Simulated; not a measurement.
Hexagonal diamond (lonsdaleite, a form of C) under load (space group P6_3/mmc), r2SCAN, rigid bands. Condition of this run: hydrostatic pressure of 11 GPa (compression positive) (the target of the relaxation). Band gap 3.47 eV, N_c = 1.21e19 cm⁻³ and N_v = 1.78e19 cm⁻³ at 300 K, conductivity masses along y (a = (2.48, 0.00, 0.00) Å; b = (-1.24, 2.15, 0.00) Å; c = (0.00, 0.00, 4.13) Å) of 0.456 mₑ (electrons) and 0.439 mₑ (holes). Take k_BT = 0.02585 eV.

Task: What built-in voltage has an abrupt junction with N_A = 1e16 and N_D = 1e18 cm⁻³, all dopants ionised?

Result: V_bi = E_g/e − (k_BT/e) ln(N_c N_v/(N_A N_D)) = 3.47 − 0.02585 × 9.98 = 3.21 V, for the computed gap.

Task: A film of it is 3 nm thick, with its normal along the direction named. Estimate the confinement energies in an infinite well.

Result: ħ²π²/(2m t²) = 0.376 eV·nm²/(m/mₑ × t²) gives 91.6 meV for electrons and 95.2 meV for holes, so the gap would widen to about 3.66 eV. Finite barriers and nonparabolic bands lower this, and with several valleys or bands the heaviest mass along the normal sets the lowest level, not this average.

Task: Find the intrinsic carrier density and the intrinsic Fermi level.

Result: n_i = √(N_c N_v) exp(−E_g/2k_BT) = 1.47e19 × exp(−3.47/(2 × 0.02585)) = 1.0e-10 cm⁻³. The level lies (k_BT/2) ln(N_v/N_c) = 5 meV from mid-gap (positive towards the conduction band). Each 0.1 eV added to the gap lowers n_i by a factor of 6.9.

Rigid bands with the computed gap; masses take one relaxation time for all states. Spin-orbit coupling is left out. Geometry: cell and atoms relaxed with PBEsol.
